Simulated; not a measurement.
Ni vacancy (V_Ni) in NiAl (Pm-3m) (start: the Ni site; 54-site cell, 4×4×4 shifted sampling), charge 0. Method: PBE, PAW (plane waves to 420 eV).

* **total energy of the defect cell**: -166379.6818 eV
* **total energy of the perfect cell**: -172220.4418 eV
* **μ(Ni) in fcc Ni, ferromagnetic, atoms added −1**: -5839.7208 eV
* **Δμ(Ni), Ni-rich**: -0.287 eV

Work out the formation energy.

E_f = E(defect) − E(perfect) − Σ n μ = 5840.760 − (5840.008) = 0.75 eV.
